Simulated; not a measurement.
A self-consistent single point of a (110) slab of GaN (cut from a parent of space group no. 216; 12 atoms in the cell) with the unnamed code.

Level of theory: PBE (plane waves, PAW; the unnamed code).

```
CELL_PARAMETERS angstrom
      4.49740     0.00000     0.00000
      0.00000     3.18014     0.00000
      0.00000     0.00000    21.95030
ATOMIC_POSITIONS crystal
  Ga 0.00000 0.75000 0.39134
  Ga 0.50000 0.25000 0.31890
  Ga 0.00000 0.75000 0.53622
  Ga 0.50000 0.25000 0.46378
  Ga 0.00000 0.75000 0.68110
  Ga 0.50000 0.25000 0.60866
  N  0.25000 0.75000 0.31890
  N  0.75000 0.25000 0.39134
  N  0.25000 0.75000 0.46378
  N  0.75000 0.25000 0.53622
  N  0.25000 0.75000 0.60866
  N  0.75000 0.25000 0.68110
```

Reference input (self-consistent single point, DFT, PBE, plane waves, default PAW files): basis.ecutwfc = 420 eV; kpoints.mp_grid.grid = 3 5 1; hamiltonian.xc = pbe; hamiltonian.pseudopotentials = {kind: paw} (the program's default PAW files); scf.occupations.method = fermi_dirac; scf.occupations.width = 0.02 eV. This run's input differs from it in these lines:

Unnamed-code input:
```diff
@@ -22,3 +22,3 @@
 kpoints:
-  mp_grid: { grid: [3, 5, 1] }
+  mp_grid: { grid: [7, 10, 1] }
 hamiltonian:
```

Output (repeated stretches shortened):

```
SCF iter   1: F=—  HF=-25003.472320 eV  |F-HF|=—  |Δ(HF+E_count)|=         —  Δρ=2.21e-3  dr2=1.78e-2  ethr=1.77e-3  ⟨swp⟩=7.2  Hψ=6666  notcnv=0  defer=26
all-band conjugate gradients solve this SCF's bands
preconditioner: auto → Resta (q_TF=auto, 2.284 Å⁻¹)
SCF iter   2: F=—  HF=-25003.473735 eV  |F-HF|=—  |Δ(HF+E_count)|=   1.42e-3  Δρ=1.37e-3  dr2=4.41e-3  ethr=1.65e-5  ⟨swp⟩=3.0  Hψ=2665  notcnv=0  defer=117
   [... lines left out ...]
SCF iter   5: F=—  HF=-25003.474143 eV  |F-HF|=—  |Δ(HF+E_count)|=   1.33e-4  Δρ=5.80e-5  dr2=6.95e-6  ethr=3.64e-8  ⟨swp⟩=2.0  Hψ=2829  notcnv=0  defer=117
SCF iter   6: F=—  HF=-25003.474149 eV  |F-HF|=—  |Δ(HF+E_count)|=   6.39e-6  Δρ=1.39e-5  dr2=8.87e-7  ethr=6.44e-9  ⟨swp⟩=2.0  Hψ=2667  notcnv=0  defer=117
SCF iter   7: F=—  HF=-25003.474150 eV  |F-HF|=—  |Δ(HF+E_count)|=   2.71e-7  Δρ=6.31e-6  dr2=1.09e-7  ethr=8.21e-10  ⟨swp⟩=2.0  Hψ=2576  notcnv=0  defer=117
SCF iter   8: F=-25003.474150 eV  HF=-25003.474150 eV  |F-HF|=6.54e-9  |Δ(HF+E_count)|=   8.97e-8  Δρ=2.41e-6  dr2=1.51e-8  ethr=9.26e-11  ⟨swp⟩=16.8  Hψ=7642  notcnv=0
SCF 1 converged in 8 iterations: F = -25003.474150 eV  dr2 = 1.51e-8
Free energy (F): -25003.474150 eV
Internal energy: -25003.474150 eV  (E = F + TS)
E sigma→0 (E₀):  -25003.474150 eV
Fermi energy:    1.745598 eV
--- Forces (eV/Å), atoms counted from 1 ---
  atom   1  Ga     0.40351105    -0.00000000    -0.52540787
  atom   2  Ga    -2.31283118     0.00000000     1.15512699
  atom   3  Ga    -0.20284475     0.00000000    -0.04592103
  atom   4  Ga    -0.20284475     0.00000000     0.04592103
  atom   5  Ga    -2.31283118     0.00000000    -1.15512699
  atom   6  Ga     0.40351105    -0.00000000     0.52540787
  atom   7  N      1.40645937    -0.00000000    -0.97091876
  atom   8  N      0.64012784    -0.00000000    -0.47275678
  atom   9  N      0.06559501    -0.00000000     0.34681686
   [... lines left out ...]
  atom  12  N      1.40645937    -0.00000000     0.97091876
--- Stress (GPa, compression-positive) ---
       -0.496203      -0.000000       0.000000
       -0.000000       0.828632       0.000000
        0.000000       0.000000       1.364429
  P = ⅓ Tr σ = 0.5656 GPa (5.656 kbar)
  The stress holds the Pulay correction. Without it, at fixed plane waves, as pw.x and ABINIT print it: P = 0.3446 GPa
```

The run converged in 8 iterations. Against the reference run the free energy falls by 2.6 meV/atom, the largest force goes from 2.602 to 2.585 eV/Å and the gap on the mesh hardly changes (0.804 to 0.809 eV).

The starting cell has typed, rounded lattice constants, without a prior relaxation at this level. The slab is cut from that crystal, and its faces are unrelaxed. Its lattice was rescaled by up to half a per cent. Spin polarisation is off, though cut faces can carry moments; a gap of a slab can lie between surface states. Forces in this geometry exceed 1 eV/Å.

Cost on one core of a shared machine: roughly 50 s.
